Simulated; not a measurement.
We consider BaTiO3 (R3m, No. 160, 5 atoms in the cell; start mp-5020), described by PBE0 (PAW).

Run with plane-wave cutoff 460 eV, 6×6×6 k mesh, Fermi–Dirac smearing 0.01 eV, no spin polarisation, scalar-relativistic PAW data made under PBE.

Cell (relaxed at this level):

```
CELL_PARAMETERS angstrom
      2.83132     1.63466     2.32839
     -2.83132     1.63466     2.32839
      0.00000    -3.26932     2.32839
ATOMIC_POSITIONS crystal
  Ba 0.00212 0.00212 0.00212
  Ti 0.51637 0.51637 0.51637
  O  0.48788 0.97684 0.48788
  O  0.48788 0.48788 0.97684
  O  0.97684 0.48788 0.48788
```

### Question
Estimate the band gap, smallest direct gap on the k points sampled and Γ–Γ gap that the calculation returns.

### Answer

* **band gap**: 4.88 eV
* **smallest direct gap on the k points sampled**: 5.27 eV
* **Γ–Γ gap**: 5.33 eV

Note: the relaxation could not lower the start's symmetry, so the cell can be a saddle point above a distorted one.

Spin–orbit coupling is not included.

The result took around 16 core-minutes (rough).

A start named mp-… is a Materials Project structure, which need not be a measured phase.
